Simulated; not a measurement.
The structure below was relaxed with PBEsol (PAW; 420 eV plane waves; spin-orbit coupling left out).

Space group P6₃mc (No. 186); a = 3.183 Å, b = 3.183 Å, c = 5.185 Å, α = 90.00°, β = 90.00°, γ = 120.00°

```
atom  site  symmetry       x       y       z
----  ----  --------  ------  ------  ------
Ga      2b       3m.  0.6667  0.3333  0.0009
N       2b       3m.  0.3333  0.6667  0.1243
```

Question: Write out a cell with all atoms.

Answer: 
```
GaN
1.0
    3.18258     0.00000     0.00000
   -1.59129     2.75620     0.00000
    0.00000     0.00000     5.18525
Ga N
2 2
Direct
  0.66667   0.33333   0.00092
  0.33333   0.66667   0.50092
  0.66667   0.33333   0.62428
  0.33333   0.66667   0.12428
```
This is the conventional cell.

Whether these cells are dynamically stable was not tested. The cell was made from InN by this change: In → Ga.
